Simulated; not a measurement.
Take BN in the h-BN type structure (space group P6_3/mmc, No. 194; a = 2.5058 Å, c = 6.6162 Å; layered, stacked along the Cartesian z axis) as the base. Axes: x lies along a and z along c of the hexagonal cell.

One thing is altered: tensor shear ε_xz = −0.67 % (engineering shear γ = -0.0134), atoms relaxed at fixed cell.

Levels (PAW, earlier PAW set): PBE-D3(BJ) (420 eV, no spin-orbit coupling); HSE06 (420 eV, without spin-orbit coupling).

The geometry is relaxed with PBE-D3(BJ).

| Property | Value |
|---|---|
| PBE-D3(BJ) band gap | 4.24 eV |

With HSE06 at the same geometry, the band gap rises by 1.29 eV to 5.53 eV.

Single points use the geometry relaxed with PBE-D3(BJ). HSE06 was sampled on its mesh, a few special points and the semilocal edge points, so its gap is an upper bound. The cells carry an imposed strain or load. No phonon test of stability was made.
